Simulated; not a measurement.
**Sn: energy against volume**

Sn (diamond, Fd-3m, 35.392 Å³/atom at rest, cube axes along x, y and z) under an equal strain ε along all three axes. r2SCAN in a plane-wave DFT program (PAW, default set), 500 eV, 12×12×12 Γ-centred mesh, Fermi-Dirac smearing 0.05 eV; ions are relaxed within the symmetry of each cell.

Here V stands for volume and E for E less E0.

| volume (Å³/atom) | E less E0 (meV/atom) | pressure (GPa) |
|---|---|---|
| 33.311 | 18.37 | 3.02 |
| 33.823 | 10.11 | 2.17 |
| 34.341 | 4.39 | 1.39 |
| 34.864 | 1.06 | 0.67 |
| 35.392 | 0.00 | 0.00 |
| 35.926 | 1.07 | -0.61 |
| 36.465 | 4.14 | -1.18 |
| 37.009 | 9.11 | -1.71 |
| 37.558 | 15.85 | -2.19 |
| 38.674 | ? | ? |

Fit E of the 9 rows that show it with the third-order Birch-Murnaghan form, a cubic in V^(-2/3). With u = V^(-2/3) - 0.0928, the rows have u = 0.0037921, 0.0028148, 0.0018509, 0.0009019, -0.0000323, -0.0009539, -0.0018612, -0.0027546, -0.0036342. Least squares gives E = -0.001 + 56.6·u + 1238595·u² + 6305166·u³. Residuals (row less fit): 0.002, -0.002, 0.003, -0.002, 0.002, 0.003, -0.004, 0.000, 0.001; standard error 0.003 (degrees of freedom: 5). Its minimum lies at u = -0.0000229, so V0 = (0.0927771)^(-3/2) = 35.39. There d²E/du² = 2476000 and d³E/du³ = 3.783e7, so B0 = (4/9) × 35.39^(-7/3) × 2476000 × 0.160218 = 42.9 GPa (the last factor turns the table's units into GPa).

Task: What does the fit predict for E at V = 38.674, and how far is the calculated value from it?

Result: u = -0.0053579, so E = -0.001 + 56.6 × (-0.0053579) + 1238595 × (-0.0053579)² + 6305166 × (-0.0053579)³ = 34.282 meV/atom. The calculation gives 34.25 meV/atom, 0.032 meV/atom below the prediction (0.1 % of the range of E in the table). The row lies outside the fitted rows, so this is an extrapolation. The fitted rows scatter only by rounding.

This level leaves no gap over 0.05 eV at strain -2.00, -1.50, -1.00, -0.50, 0.00, 0.50, 1.00, 1.50, 2.00, 3.00 %, where the mesh may be coarse. Other structures, which can take over under pressure, weren't tried. Sn is here grey tin, stable below 13 °C. Rows are the converged runs of the series near zero and its far end; series whose fitted rows scatter by over a few per cent of the range, as at a crossing or softening among them, aren't shown in this form.
